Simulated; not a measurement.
# Worked example: self-consistent single point of Ti2N (Imm2, 6 atoms in the cell) in the unnamed code

Method: LDA (PW92), default PAW files made with PBE (plane waves; the unnamed code).

Input:

Unnamed-code input:
```yaml
# Ti2N
crystal:
  lattice:
    - [-2.07492100, 2.07492100, 4.44057700]
    - [2.07492100, -2.07492100, 4.44057700]
    - [2.07492100, 2.07492100, -4.44057700]
  atoms:
    - { symbol: Ti, position: [0.98746000, 0.48746000, 0.50000000] }
    - { symbol: Ti, position: [0.23183000, 0.23183000, 0.00000000] }
    - { symbol: Ti, position: [0.76817000, 0.76817000, 0.00000000] }
    - { symbol: Ti, position: [0.51817000, 0.01817000, 0.50000000] }
    - { symbol: N, position: [0.75000000, 0.25000000, 0.50000000] }
    - { symbol: N, position: [0.00000000, 0.00000000, 0.00000000] }
basis:
  ecutwfc: 420.0
kpoints:
  mp_grid: { grid: [8, 8, 8] }
hamiltonian:
  xc: lda
  pseudopotentials: { kind: paw }
scf:
  occupations: { method: fermi_dirac, width: 0.1 }
output:
  forces: true
  eigenvalues: true
  stress: true
```

Output (repeated stretches shortened):

```
WARN dft: RAYON_NUM_THREADS=1 ignored (pool sized by the plan → 1); use --threads N
Pseudopotentials: kind: paw
Pseudopotential: Ti, paw, valence charge 12
Pseudopotential: N, paw, valence charge 5
Crystal: 6 atoms, lattice volume = 76.472 Å³
Basis set: ecut = 420 eV, 1515 PW (Γ)
Bands: 35, of which v1, the nominal top of the filled ones, is band 29 counted from 1 (28 counted from 0)
Symmetry: 4 space group operations
Space group: Imm2 (ITA 44), of the structure as read, at distance tolerance 4.2e-5 Å
k-points: 95 of 512 (time reversal used)
PAW frozen core: Ti, regenerated for the run's functional, and the local potential with it
PAW frozen core: N, regenerated for the run's functional, and the local potential with it
Initial density: superposition of atomic densities (neutral atoms: chi_scale 0, normalization atom), corrected by the library's trained network
Initial wavefunctions: pseudopotential atomic-orbital guess
Eigensolver: davidson
Functional: x = slater, c = lda
SCF iter   1: F=—  HF=-10557.835597 eV  |F-HF|=—  |Δ(HF+E_count)|=         —  Δρ=9.32e-3  dr2=4.42e-2  ethr=1.77e-3  ⟨swp⟩=4.3  Hψ=12943  notcnv=0
all-band conjugate gradients solve this SCF's bands
preconditioner: auto → Kerker (q_TF=auto, 2.605 Å⁻¹)
SCF iter   2: F=—  HF=-10557.823736 eV  |F-HF|=—  |Δ(HF+E_count)|=   1.19e-2  Δρ=4.93e-3  dr2=1.49e-2  ethr=7.63e-5  ⟨swp⟩=1.3  Hψ=4134  notcnv=0
SCF iter   3: F=—  HF=-10557.819076 eV  |F-HF|=—  |Δ(HF+E_count)|=   4.66e-3  Δρ=8.85e-4  dr2=1.08e-3  ethr=2.57e-5  ⟨swp⟩=3.0  Hψ=6420  notcnv=0
SCF iter   4: F=—  HF=-10557.818721 eV  |F-HF|=—  |Δ(HF+E_count)|=   3.55e-4  Δρ=2.15e-4  dr2=6.10e-5  ethr=1.86e-6  ⟨swp⟩=2.0  Hψ=4061  notcnv=0
SCF iter   5: F=—  HF=-10557.818704 eV  |F-HF|=—  |Δ(HF+E_count)|=   1.61e-5  Δρ=1.00e-4  dr2=9.17e-6  ethr=1.05e-7  ⟨swp⟩=2.0  Hψ=4426  notcnv=0
SCF iter   6: F=—  HF=-10557.818703 eV  |F-HF|=—  |Δ(HF+E_count)|=   1.69e-6  Δρ=3.30e-5  dr2=6.07e-7  ethr=1.58e-8  ⟨swp⟩=2.0  Hψ=4581  notcnv=0
SCF iter   7: F=-10557.818703 eV  HF=-10557.818703 eV  |F-HF|=2.44e-8  |Δ(HF+E_count)|=   1.27e-7  Δρ=7.47e-6  dr2=4.46e-8  ethr=1.72e-10  ⟨swp⟩=6.4  Hψ=12772  notcnv=0
SCF 1 converged in 7 iterations: F = -10557.818703 eV  dr2 = 4.46e-8
SCF converged after 7 iterations
Free energy (F): -10557.818703 eV
Harris-Foulkes:  -10557.818703 eV  (|F-HF|=2.44e-8)
Internal energy: -10557.721002 eV  (E = F + TS)
E sigma→0 (E₀):  -10557.769852 eV
Entropy (-TS):   -0.097700 eV (-16.283 meV/atom)
Fermi energy:    13.771518 eV
--- Per-component energies (eV) ---
  E_band       = -572.202334
  E_kinetic    = 1353.644565
  E_local      = -3634.759867  (includes V_loc(G=0)·N_el)
  E_nonlocal   = 136.720695
  E_hartree    = 1469.234694
  E_xc         = -508.648962
  E_vxc        = -642.620110  (∫ρ·V_xc dr)
  E_paw        = -4230.242318  (= ΣΔE_a)
  E_vpaw       = -723.659303  (= ΣTr[D̂ρ^β])
  E_aug_tail   = 0.000549  (compensation charges beyond the density's cutoff)
  E_ewald      = -5145.134249
  E_core_change = 1.463889  (= ΣΔE_core)
  E_smearing   = -0.097700  (= −TS)
  E_closure    = -0.000000  (closes the sum)
  Σ components = -10557.818703   (vs F -10557.818703, Δ=0.00e0)
--- Forces (eV/Å), atoms counted from 1 ---
  atom   1  Ti     0.00000000     0.00000000    -1.02200187
  atom   2  Ti     0.00000000     0.00000000    -0.24580482
  atom   3  Ti     0.00000000     0.00000000     0.48162318
  atom   4  Ti     0.00000000     0.00000000     0.45831285
  atom   5  N      0.00000000     0.00000000     0.25573119
  atom   6  N      0.00000000     0.00000000     0.07214004
  max |Σ_I F_I| component: 5.69e-7 eV/Å
--- Stress (GPa, compression-positive) ---
      -11.584006       0.000000       0.000000
        0.000000     -11.476404       0.000000
        0.000000       0.000000     -13.919500
  P = ⅓ Tr σ = -12.3266 GPa (-123.266 kbar)
  The stress holds the Pulay correction. Without it, at fixed plane waves, as pw.x and ABINIT print it: P = -12.6599 GPa
--- Band table (eV; the first three rows and the last of 95) ---
  k-point 0: bands = ["-42.6122", "-42.4848", "-42.4771", "-42.4502", "-19.4190", "-19.3378", "-19.3309", "-19.2607", "-19.2407", "-19.1093", "-19.1040", "-19.0179", "-19.0019", "-18.8886", "-18.8682", "-18.8640", "-1.9090", "-1.2445", "8.8563", [...]
  k-point 1: bands = ["-42.6015", "-42.4860", "-42.4813", "-42.4552", "-19.4049", "-19.3983", "-19.3121", "-19.2843", "-19.1936", "-19.0725", "-19.0635", "-19.0459", "-18.9951", "-18.9238", "-18.9030", "-18.8668", "-1.7318", "-1.1122", "8.5392", [...]
  k-point 2: bands = ["-42.5739", "-42.4948", "-42.4889", "-42.4656", "-19.5144", "-19.4190", "-19.3463", "-19.1667", "-19.1391", "-19.0942", "-19.0638", "-19.0037", "-18.9864", "-18.9594", "-18.9417", "-18.8718", "-1.2736", "-0.7850", "7.8882", [...]
  k-point 94: bands = ["-42.5612", "-42.5494", "-42.4659", "-42.4483", "-19.4449", "-19.4422", "-19.2168", "-19.2082", "-19.1119", "-19.1054", "-19.0597", "-19.0437", "-18.9759", "-18.9593", "-18.9438", "-18.9353", "-1.5662", "-1.5022", "8.5970", [...]
```

The run converged in 7 iterations.

The starting cell comes from a database of computed structures (which also holds hypothetical and non-ambient phases and stackings), without a prior relaxation at this level. Its lattice was rescaled by up to half a per cent. One atom was moved a little off its site on purpose. Spin polarisation is off, so a magnetic state, if there is one, cannot be reached. With a pressure of about -12 GPa the cell is away from its equilibrium volume at this level. Forces in this geometry exceed 1 eV/Å. The unnamed code's pressure includes its estimate of the finite-basis (Pulay) stress.
